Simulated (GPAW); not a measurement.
A self-consistent single point of Cu3Au (Pm-3m, 4 atoms in the cell) with GPAW.

Method: LDA (Perdew-Wang 92), GPAW PAW datasets LDA (gpaw-data 1.0.1) (plane waves; GPAW).

```
Cu3Au
1.0
    3.80711     0.00000     0.00000
    0.00000     3.80711     0.00000
    0.00000     0.00000     3.80711
Cu Au
3 1
Cartesian
  0.00000   1.90355   1.90355
  1.90355   0.00000   1.90355
  1.90355   1.90355   0.00000
  0.00000   0.00000   0.00000
```

Reference input (self-consistent single point, DFT PBE, plane waves, GPAW PAW datasets PBE (gpaw-data 1.0.1)): mode = pw; ecut = 800 eV; xc = PBE; kpts = 9 9 9; mesh shift (steps) = 0 0 0; occupations.name = methfessel-paxton; occupations.width = 0.272 eV; occupations.order = 0; nbands = -8; convergence.forces = 0.001 eV/Å; symmetry.symmorphic = false; symmetry.tolerance = 0.0005. This run's input differs from it in these lines:

```diff
@@ -15,3 +15,3 @@
 calc = GPAW(mode={'name': 'pw', 'ecut': 800},
-            xc='PBE',
+            xc='LDA',
             kpts=(9, 9, 9),
```

Its files differ too (potentials: GPAW PAW datasets LDA (gpaw-data 1.0.1)).

The program printed (abridged):

```
     iter     time        total  log10-change:
                         energy   eigst   dens  force
iter:   1 --:--:--   -21.419906
iter:   2 --:--:--   -20.457070   -1.64  -1.23
iter:   3 --:--:--   -18.948712   -0.39  -1.28
iter:   4 --:--:--   -18.574261   -1.91  -1.81
iter:   5 --:--:--   -19.055446   -1.06  -1.83
iter:   6 --:--:--   -20.058961   -0.45  -1.79
iter:   7 --:--:--   -18.913377   -1.74  -1.44
iter:   8 --:--:--   -18.428191   -1.33  -1.72
iter:   9 --:--:--   -18.421110   -2.40  -2.41
iter:  10 --:--:--   -18.419782c  -4.49  -2.91
iter:  11 --:--:--   -18.435520c  -2.83  -2.91
iter:  12 --:--:--   -18.423898c  -2.44  -2.57
iter:  13 --:--:--   -18.418193c  -3.47  -2.77
iter:  14 --:--:--   -18.418213c  -5.14  -4.05c
iter:  15 --:--:--   -18.418208c  -6.86  -4.06c
iter:  16 --:--:--   -18.418193c  -6.80  -4.13c
iter:  17 --:--:--   -18.418191c  -6.62  -4.23c
iter:  18 --:--:--   -18.418187c  -6.71  -4.24c
iter:  19 --:--:--   -18.418186c  -6.45  -4.35c
iter:  20 --:--:--   -18.418191c  -6.58  -4.76c
iter:  21 --:--:--   -18.418191c  -8.34c -4.97c
iter:  22 --:--:--   -18.418191c  -9.07c -5.03c -29.58c
Converged after 22 iterations.

Dipole moment: (0.000000, -0.000000, -0.000000) |e|*Ang

Energy contributions relative to reference atoms: (reference = -651166.864078)

Kinetic:        -56.995652
Potential:      +45.503700
External:        +0.000000
XC:              -7.267395
Entropy (-ST):   -0.035832
Local:           +0.359073
SIC:             +0.000000
--------------------------
Free energy:    -18.436107
Extrapolated:   -18.418191

Showing only first 2 kpts
 Kpt  Band  Eigenvalues  Occupancy
  0    20      6.28650    2.00000
  0    21      8.99235    0.00000
  0    22      8.99235    0.00000
  0    23      8.99235    0.00000

  1    20      6.28646    2.00000
  1    21      8.15206    0.00984
  1    22      9.40579    0.00000
  1    23      9.40579    0.00000

Fermi level: 7.65558

No gap
No difference between direct/indirect transitions
Energy (eV): -18.418191

Forces in eV/Ang:
  0 Cu   -0.00000    0.00000    0.00000
  1 Cu    0.00000   -0.00000    0.00000
  2 Cu    0.00000    0.00000   -0.00000
  3 Au    0.00000    0.00000    0.00000

Stress tensor:
     0.091517     0.000000     0.000000
     0.000000     0.091517     0.000000
     0.000000     0.000000     0.091517
Stress (GPa, Voigt): [14.6627 14.6627 14.6627  0.      0.      0.    ]
```

The run converged in 22 iterations. GPAW prints stress with tension positive. Against the reference run the pressure goes from -1.81 to -14.66 GPa.

The starting cell comes from a database of computed structures (which also holds hypothetical and non-ambient phases and stackings), without a prior relaxation at this level. Its lattice was rescaled by a random factor within 2.5 % of one. Spin polarisation is off. With a pressure of about -15 GPa the cell is away from its equilibrium volume at this level.

Cost on one core of a shared machine: roughly 60 s.
